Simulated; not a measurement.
## beta Ga2O3: the defect F interstitial

Computed with PBE, PAW (plane waves to 420 eV). The supercell holds 120 host sites (1×3×2 repeats of the unit cell), with a 2×2×2 shifted k-point sampling for the final energies. Site at the start: void with 3O nearest, no. 2. Finite-size correction: monopole term and site-potential alignment. Dielectric constants: PBE linear response of the host. Host gap at this level: 2.01 eV. Finite-size and sampling errors can reach tenths of an eV here. Levels are measured in PBE's own, too narrow, gap. Spin–orbit coupling is left out. Each state is the lowest found from its start.

The name describes the start; the neighbours show where the added atom ended.

```csv
charge,moment (μB),point group,largest move off a lattice site (Å),neighbours of the added atom at the end (Å),image correction with alignment (eV)
+1*,not spin-polarised,–,0.52,"Ga 2.03, Ga 2.03, O 2.16, O 2.35, O 2.35",–
0,1.0,Cs,0.44,"O 1.99, Ga 2.08, Ga 2.08, O 2.36, O 2.36",–
−1,not spin-polarised,Cs,0.61,"Ga 1.96, Ga 1.96, O 2.30, O 2.37, O 2.37",0.06
```

* At this level the carrier isn't localised at the defect: at charge +1 holes occupy the valence band. Such a state is shallow or no state of the defect, and this cell gives it no level.

Point groups are those of the whole cell at tolerances of 0.03 and 0.1 Å ("near" where only the looser one holds); none is given for unsettled states.

Transition levels above the valence-band maximum: ε(0/−1) = 0.35 eV. On the lower envelope of the bound states, inside the gap: (0/−1) at 0.35 eV.

Flagged in the runs: a host whose relaxation on this sampling wasn't shown to rest.
